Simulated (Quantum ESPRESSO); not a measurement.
Quantum ESPRESSO run on ZnGa2O4 (Fd-3m, 14 atoms in the cell): self-consistent single point.

Method of the run: PBE, GBRV 1.5 ultrasoft (PBE) pseudopotentials (plane waves; Quantum ESPRESSO).

```
Zn(GaO2)2
1.0
    0.00000     4.18454     4.18454
    4.18454     0.00000     4.18454
    4.18454     4.18454     0.00000
Zn Ga O
2 4 8
Direct
  0.50000   0.50000   0.50000
  0.75000   0.75000   0.75000
  0.12500   0.12500   0.62500
  0.12500   0.62500   0.12500
  0.12500   0.12500   0.12500
  0.62500   0.12500   0.12500
  0.88651   0.34047   0.88651
  0.36349   0.36349   0.36349
  0.34047   0.88651   0.88651
  0.36349   0.36349   0.90953
  0.88651   0.88651   0.34047
  0.90953   0.36349   0.36349
  0.88651   0.88651   0.88651
  0.36349   0.90953   0.36349
```

Reference input (self-consistent single point, DFT, PBE, plane waves, GBRV 1.5 ultrasoft (PBE) pseudopotentials): ecutwfc = 50 Ry; ecutrho = 250 Ry; occupations = fixed; potentials = {Zn: zn_pbe_v1.uspp.F.UPF, Ga: ga_pbe_v1.4.uspp.F.UPF, O: o_pbe_v1.2.uspp.F.UPF}; K_POINTS = automatic 3 3 3 1 1 1; nbnd = 86; conv_thr = 1e-10 Ry; mixing_beta = 0.3. This run's input differs from it in these lines:

```diff
@@ -14,4 +14,4 @@
   ntyp = 3
-  ecutwfc = 50
-  ecutrho = 250
+  ecutwfc = 25
+  ecutrho = 125
   occupations = 'fixed'
```

Output, abridged:

```
     Self-consistent Calculation

     iteration #  1     ecut=    25.00 Ry     beta= 0.30

---- Real-time Memory Report at c_bands before calling an iterative solver
           121 MiB given to the printing process from OS
            51 MiB allocation reported by mallinfo(arena+hblkhd)
------------------

     total energy              =   -2825.66517003 Ry
     estimated scf accuracy    <      42.77541915 Ry

     iteration #  2     ecut=    25.00 Ry     beta= 0.30

---- Real-time Memory Report at c_bands before calling an iterative solver
           153 MiB given to the printing process from OS
   [... lines left out ...]

---- Real-time Memory Report at c_bands before calling an iterative solver
           158 MiB given to the printing process from OS
            61 MiB allocation reported by mallinfo(arena+hblkhd)
------------------

     total energy              =   -2841.99046679 Ry
     estimated scf accuracy    <          7.8E-10 Ry

     iteration # 16     ecut=    25.00 Ry     beta= 0.30

---- Real-time Memory Report at c_bands before calling an iterative solver
           158 MiB given to the printing process from OS
            61 MiB allocation reported by mallinfo(arena+hblkhd)
------------------
     End of self-consistent calculation

     highest occupied, lowest unoccupied level (ev):     9.2664   12.4770

!    total energy              =   -2841.99046688 Ry
     estimated scf accuracy    <          1.1E-11 Ry

     convergence has been achieved in  16 iterations

     Forces acting on atoms (cartesian axes, Ry/au):

     atom    1 type  1   force =     0.00000000    0.00000000    0.00000000
     atom    2 type  1   force =    -0.00000000   -0.00000000   -0.00000000
     atom    3 type  2   force =     0.00000000    0.00000000   -0.00000000
     atom    4 type  2   force =    -0.00000000    0.00000000   -0.00000000
     atom    5 type  2   force =    -0.00000000   -0.00000000    0.00000000
     atom    6 type  2   force =    -0.00000000    0.00000000    0.00000000
   [... lines left out ...]

     Total force =     0.012668     Total SCF correction =     0.000008

          total   stress  (Ry/bohr**3)                   (kbar)     P=    -1330.51
  -0.00904461   0.00000000   0.00000000        -1330.51        0.00        0.00
   0.00000000  -0.00904461   0.00000000            0.00    -1330.51        0.00
   0.00000000   0.00000000  -0.00904461            0.00        0.00    -1330.51

   JOB DONE.
```

The run converged in 16 iterations. Against the reference run the free energy goes up by 1.48 eV/atom, the pressure goes from 5.50 to -133.1 GPa, the largest force moves little (0.117 to 0.115 eV/Å) and the gap on the mesh goes from 3.175 to 3.211 eV.

The starting cell comes from a database of computed structures (which also holds hypothetical and non-ambient phases and stackings), without a prior relaxation at this level. Its lattice was rescaled by a random factor within 2.5 % of one. At the lowered cutoff the pressure carries the error of an incomplete plane-wave basis. The shifted mesh does not hold Γ, so a gap read on it misses any band edge there.

Cost on one core of a shared machine: roughly 50 s.
